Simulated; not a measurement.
Defect migration in ZnAu (Pm-3m): Au vacancy, neutral cell. The step: a nearby Au atom hops onto the vacant site; the atom moves 3.27 Å along (-1.02, 0.00, 0.00) of the unit cell; the moving atom starts with neighbours Au at 3.09, 2 Au at 3.19, 2 Au at 3.24; 4 Zn at 2.71, 4 Zn at 2.76 Å and ends with Au at 3.09, 2 Au at 3.19, 2 Au at 3.24; 4 Zn at 2.71, 4 Zn at 2.76 Å. DFT values are from the program (plane-wave PAW, 420 eV unless said) in a cell of 36 host sites, spin-restricted, static, with no finite-size correction. Forms of the defect that were not tried may lie lower. For the PBE band: the saddle point's order was not checked, and it lies on a symmetry element of the cell, where a band can be held.

| Level | Forward barrier (eV) | Cost of the band or of the saddle's single point |
|---|---|---|
| CHGNet universal potential (has no charge state), its own band | 0.40 | - |
| PBE, a 2×2×3 k-point mesh shifted by half a step, band relaxed | 0.83 | about 70 core-minutes (a rough figure) |
| PBE, a 3×3×5 k-point mesh shifted by half a step, same geometries | 0.80 | around 9 core-minutes (rough) |
| r2SCAN at 500 eV, a 2×2×3 k-point mesh shifted by half a step, same geometries | 0.75 | about 5 core-minutes (a rough figure) |

The program is a code for electronic structure.
